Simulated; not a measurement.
Effective masses and thermopower of InP (F-43m)

Input:

```xyz
2
Lattice="0.0000 2.9392 2.9392 2.9392 0.0000 2.9392 2.9392 2.9392 0.0000" Properties=species:S:1:pos:R:3 pbc="T T T"
In     0.0000     0.0000     0.0000
P      1.4696     1.4696     1.4696
```

Method: HSE06 with spin-orbit coupling, rigid bands (plane waves, PAW). How the cell was made: cell and atoms relaxed with PBEsol.

```json
{
 "band_gap": "1.41 eV",
 "electron conductivity mass (300 K, dilute)": "0.095 mₑ",
 "hole conductivity mass (300 K, dilute)": "0.54 mₑ",
 "effective density of states N_c (300 K)": "7.2e17 cm⁻³",
 "effective density of states N_v (300 K)": "2.1e19 cm⁻³",
 "density_of_states_mass_electrons": "0.093 mₑ",
 "density_of_states_mass_holes": "0.89 mₑ",
 "Seebeck coefficient, n-type 1e19 cm⁻³, 300 K": "-61 μV/K",
 "Seebeck coefficient, p-type 1e19 cm⁻³, 300 K": "304 μV/K",
 "best p-type power factor at 300 K for τ = 10 fs (best axis; densities from 1e16 to 1e21 cm⁻³ tried, whether or not they can be reached)": "12.4 μW/(cm·K²) at 3e20 cm⁻³"
}
```

Rigid bands; masses and Seebeck coefficients take one relaxation time τ for all states and one kind of carrier; polarons and phonon drag are left out. Geometry: cell and atoms relaxed with PBEsol.
